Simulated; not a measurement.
**Worked sum: formation energy of Ca3CO (anti-perovskite, Pm-3m) from the elements**

Consider the formation energy of Ca3CO (anti-perovskite, Pm-3m) from the elements. Reaction: C (graphite) + 3 Ca (fcc) + 1/2 O2 (gas) → Ca3CO (anti-perovskite). Negative: the products are lower in energy. The value is per atom of the solid.

Ca3CO (anti-perovskite, Pm-3m), 5 atoms in the cell; this is a structure built by hand that this text hasn't matched to a measured one. Conventional cell: a = b = c = 4.4779 Å, α = β = γ = 90.00°.

Setting: static, neutral cells (PAW) whose structures rest at the PBE+D3(BJ) level. The program runs with its default PAW set. Other levels take these structures. The lattices are those relaxed with PBE+D3(BJ), so at other levels the solids can be strained.

Total energies of the cells in eV, at zero smearing width. They compare only within one column; the weights balance every element.

```tsv
cell	atoms	weight	r2SCAN+D4
Ca3CO (anti-perovskite)	5	+4	-6286.95155
C (graphite)	4	−1	-1006.96431
Ca (fcc)	1	−12	-1821.68896
O2 (gas)	2	−2	-1131.96199
```

r2SCAN+D4: 4 × (-6286.95155) − (-1006.96431) − 12 × (-1821.68896) − 2 × (-1131.96199) = -16.650 eV; dividing by 20 atoms gives -0.83 eV/atom.

What follows from the r2SCAN+D4 value: A formula unit of Ca3CO has 5 atoms, so it forms with -0.8325 × 5 = -4.162 eV, or -401.6 kJ/mol at 96.485 kJ/mol per eV.
